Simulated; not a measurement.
# CdS, thickness series

The parent structure is CdS in the zinc blende structure (space group F-43m, No. 216; a = 5.927 Å). Axes: x, y, z lie along the cube axes.

Free-standing slabs (2 atom(s) a layer) normal to [110] with 15 Å of vacuum; in-plane cell held at bulk.

Calculations: PBE, no spin-orbit coupling, earlier PAW set.

Computed cases, in order: 1 layer; 2 layers; 3 layers; 4 layers; 5 layers; 6 layers; 7 layers.

Q: Between which two neighbouring cases does the gap turn between direct and indirect?

A: Between 1 layer (1.97 eV, indirect, U → Γ) and 2 layers (2.09 eV, direct at Γ). The whole series: 1 layer: 1.97 eV, indirect, U → Γ; 2 layers: 2.09 eV, direct at Γ; 3 layers: 1.75 eV, direct at Γ; 4 layers: 1.66 eV, direct at Γ; 5 layers: 1.55 eV, direct at Γ; 6 layers: 1.48 eV, direct at Γ; 7 layers: 1.42 eV, direct at Γ.

Stability against distortions was not tested. k-point labels follow each cell's own Brillouin zone.
